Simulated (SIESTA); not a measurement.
**Parameter sweep on Ca₅B₃N₆ (Im-3m, 14 atoms in the cell)**

```xyz
14
Lattice="-3.7861 3.7861 3.7861 3.7861 -3.7861 3.7861 3.7861 3.7861 -3.7861" Properties=species:S:1:pos:R:3 pbc="T T T"
Ca     1.8931     1.8931     1.8931
Ca    -1.8931     1.8931     1.8931
Ca     1.8931     1.8931    -1.8931
Ca     1.8931    -1.8931     1.8931
Ca     0.0000     0.0000     0.0000
B      3.7861     0.0000     0.0000
B      0.0000     3.7861     0.0000
B      0.0000     0.0000     3.7861
N      2.4050     0.0000     0.0000
N      5.1672     0.0000     0.0000
N      0.0000     2.4050     0.0000
N      0.0000     5.1672     0.0000
N      0.0000     0.0000     2.4050
N      0.0000     0.0000     5.1672
```

Base run A: GGA PBEsol, numerical atomic orbitals DZP, PseudoDojo PBEsol standard norm-conserving potentials (rewritten from UPF to PSML) run with SIESTA, self-consistent single point.

Its settings: XC.functional = GGA; XC.authors = PBEsol; potentials = PseudoDojo PBEsol standard; PAO.BasisSize = DZP; PAO.EnergyShift = 0.01 Ry; MeshCutoff = 350 Ry; kgrid.MonkhorstPack = 4 4 4; OccupationFunction = FD; ElectronicTemperature = 0.1 eV; MaxSCFIterations = 150; SCF.Mixer.Method = Pulay; SCF.Mixer.Weight = 0.1; SCF.Mixer.History = 6; SCF.DM.Tolerance = 1.0E-04.

The starting cell comes from a database of computed structures (which also holds hypothetical and non-ambient phases and stackings), without a prior relaxation at this level. Its lattice was rescaled by a random factor within 2.5 % of one. Values carry the incompleteness of an atom-centred basis. The cell has an odd number of electrons and was run as a metal without spin polarisation. The 4 × 4 × 4 k-mesh is coarse for it: at small electronic temperatures TS falls about linearly with temperature, where a dense mesh would give a quadratic fall, so free-energy changes of a few meV/atom depend on the mesh. In the base run, with a pressure of about -3 GPa the cell is away from its equilibrium volume at this level.

ΔF is the free energy per atom less that of run A. 

Run A gave: pressure (GPa) -3.37; largest force (eV/Å) 0.254; TS (meV/atom) 5.6.

Runs:
- B: ElectronicTemperature = 0.002 eV
- C: ElectronicTemperature = 0.01 eV
- D: ElectronicTemperature = 0.025 eV
- E: ElectronicTemperature = 0.05 eV
- F: ElectronicTemperature = 0.15 eV
- G: ElectronicTemperature = 0.2 eV
- H: ElectronicTemperature = 0.3 eV
- I: ElectronicTemperature = 0.5 eV
- J: ElectronicTemperature = 0.8 eV

Q: What does run F change against A?

A: The free energy goes down by 3.0 meV/atom, the pressure stays at -3.37 GPa and the largest force moves little (0.254 to 0.252 eV/Å).

Q: What does run J change against A?

A: The free energy drops by 107 meV/atom, the pressure goes from -3.37 to -2.70 GPa and the largest force goes from 0.254 to 0.182 eV/Å.

```tsv
run	ΔF (meV/atom)	pressure (GPa)	largest force (eV/Å)	TS (meV/atom)
A	0.00	-3.37	0.254	5.6
B	4.6	-3.34	0.253	0.1
C	4.3	-3.34	0.253	0.4
D	3.7	-3.35	0.253	1.0
E	2.6	-3.35	0.253	2.4
F	-3.0	-3.37	0.252	9.3
G	-6.3	-3.38	0.246	14.1
H	-14.3	-3.40	0.219	27.7
I	-38.5	-3.41	0.104	76.4
J	-107.0	-2.70	0.182	262.5
```
